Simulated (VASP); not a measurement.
# AuAl2: transverse stress against strain

AuAl2 (fluorite, Fm-3m, 18.507 Å³/atom and stress up to 0.08 GPa in the relaxed cell, cube axes along x, y and z) under an equal strain ε along x and y, with z held. PBE in VASP (plane waves, PAW), 480 eV, 14×14×14 Γ-centred mesh, Methfessel-Paxton smearing 0.10 eV; ions are relaxed, or left where forces stay under 0.02 eV/Å, within the symmetry of each cell. Stress is positive for a compressed cell.

Here s stands for strain and y for stress zz.

```csv
strain (%),stress zz (GPa)
-1.50,3.03
-1.00,1.99
-0.50,1.00
0.00,0.08
0.50,-0.79
1.00,-1.59
1.50,-2.33
3.00,?
```

The 7 complete rows are fitted with a straight line, y against s. Means: s 0, y 0.199. About the means, the sum of products is -12.515 and the sum of squares of s is 7.0000; the slope is their ratio. Least squares gives y = 0.199 - 1.7879·s. Residuals (row less fit): 0.149, 0.003, -0.093, -0.119, -0.095, -0.001, 0.153; standard error 0.124 (degrees of freedom: 5). The slope gives the elastic constant 2C12 = about 180 GPa.

What does the fit predict for y at s = 3.00, and how far is the calculated value from it?

y = 0.199 - 1.7879 × 3.0 = -5.165 GPa. The calculation gives -4.25 GPa, 0.915 GPa above the prediction (12.6 % of the range of y with this calculated value included). The row lies outside the fitted rows, so this is an extrapolation. From the scatter of the fitted rows alone, a prediction at this place has a standard error of 0.194 GPa, so the miss is 4.7 times that.

A polynomial of degree 2 through the 12 other runs of the series gives -4.22 there, so most of the miss is curvature that the fit leaves out. In a metal these values are sensitive to mesh and smearing; energies are taken to zero smearing, stresses follow the free energy. Spin-orbit coupling is left out, which can shift these values for the heavy elements here. For AuAl2: the electron count is odd and the run is not spin-polarised, which forces a metal. Rows are the converged runs of the series near zero and its far end, less any whose ions stayed unrelaxed beside relaxed ones; series whose fitted rows scatter by over a few per cent of the range, as at a crossing or softening among them, aren't shown in this form. Most that stay on the fit to the last digits aren't either.
